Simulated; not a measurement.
Base system: YN in the rock salt structure (space group Fm-3m, No. 225; a = 4.8957 Å). Axes: x, y, z lie along the cube axes.

Method: r2SCAN (plane waves to 500 eV, PAW, no spin-orbit coupling).

A first run, uniaxial strain ε_zz = −1.10 %, gives secant values C11 ≈ 360 GPa and C12 ≈ 88 GPa from its stress. A second run applies isotropic strain −0.84 %.

Problem. What does linear elasticity predict for the bulk modulus −ΔP/(ΔV/V₀) in the second run, and what does the run give?

Solution. Linear elasticity: (C11 + 2 C12)/3 = 180 GPa. The run gives 180 GPa; any difference comes from nonlinear terms at these strains and numerical noise.

Stability against distortions was not tested.

The program is a first-principles code.
